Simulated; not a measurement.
(InAs)7/(CuI)7 zinc blende (110) superlattice on InP, space group Pmm2.

```xyz
28
Lattice="4.2148 0.0000 0.0000 0.0000 5.9557 0.0000 0.0000 0.0000 31.1890" Properties=species:S:1:pos:R:3 pbc="T T T"
In     0.0000     0.1299     0.2826
As     2.1074     1.6038    -0.1359
In     2.1074     2.8653     2.2105
As     0.0000     4.4317     2.3278
In     0.0000    -0.0674     4.5566
As     2.1074     1.4945     4.5111
In     2.1074     2.8909     6.7832
As     0.0000     4.4512     6.7832
In     0.0000    -0.0674     9.0098
As     2.1074     1.4945     9.0554
In     2.1074     2.8653    11.3559
As     0.0000     4.4317    11.2387
In     0.0000     0.1299    13.2839
As     2.1074     1.6038    13.7023
Cu     2.1074     2.8791    15.6681
I      0.0000     4.4610    15.8771
Cu     0.0000     0.0109    18.0205
I      2.1074     1.5430    17.9874
Cu     2.1074     2.9674    20.1813
I      0.0000     4.5106    20.1952
Cu     0.0000    -0.0023    22.3777
I      2.1074     1.5359    22.3777
Cu     2.1074     2.9674    24.5741
I      0.0000     4.5106    24.5602
Cu     0.0000     0.0109    26.7349
I      2.1074     1.5430    26.7680
Cu     2.1074     2.8791    29.0873
I      0.0000     4.4610    28.8783
```

The numbers are results of PBE (plane waves to 420 eV, PAW), not measurements. No spin–orbit coupling; PBE gaps are too small against experiment; with elements this heavy it can move edges by tenths of an eV. Its k-point mesh 7×5×1, Fermi–Dirac width 0.01 eV.

Q: List the levels next to the gap at Γ of this cell's own (folded) zone, from the top of the valence band (the table ends after a fixed count of bands, which can cut a degenerate set).

A: 
```csv
band,E − E_v (eV)
v4,-0.149
v3,-0.081
v2,-0.074
v1,0.000
c1,0.181
c2,1.169
c3,1.237
c4,1.627
```
